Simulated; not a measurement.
Base system: Hf in the hcp (Mg type) structure (space group P6_3/mmc, No. 194; a = 3.1979 Å, c = 5.0473 Å).

The other end (x = 1) is W in the hcp (Mg type) structure (space group P6_3/mmc, No. 194; a model cell, its experimental status unchecked): 16.30 Å³/atom, gap zero; this end may not be an ambient phase.

Computed with r2SCAN, PAW, 500 eV (no SOC).

W replaces a fraction x of Hf; each row is one arrangement (x, atoms in the cell, starting space group or random), fully relaxed.

One change was made to it. Results:

The deviation of the volume from the linear (Vegard-type) interpolation is -4.3 %; the shortest interatomic distance decreases by 0.345 Å, from 3.127 Å to 2.782 Å; the band gap is still zero.

Q: What was done to the base?
A. x(W) = 0.375, 8 atoms, Pmm2
B. x(W) = 0.25, 8 atoms, Pmmn
C. x(W) = 0.333, 6 atoms, P-62m
D. x(W) = 0.875, 8 atoms, P-6m2

A: A, x(W) = 0.375, 8 atoms, Pmm2. For comparison, the deviation of the volume from the linear in the other runs: x(W) = 0.333, 6 atoms, P-62m gives -2.9 %; x(W) = 0.875, 8 atoms, P-6m2 gives -1.4 %; x(W) = 0.25, 8 atoms, Pmmn gives -3.2 %.

Each cell is one ordered arrangement of few atoms, which overstates ordering effects compared with a random alloy. No phonon test of stability was made. The final runs are not spin-polarised. Under x(W) = 0.375, 8 atoms, Pmm2 and x(W) = 0.25, 8 atoms, Pmmn the cell changed shape so far that it is another structure. This is not the structure that W has at room temperature and ambient pressure.
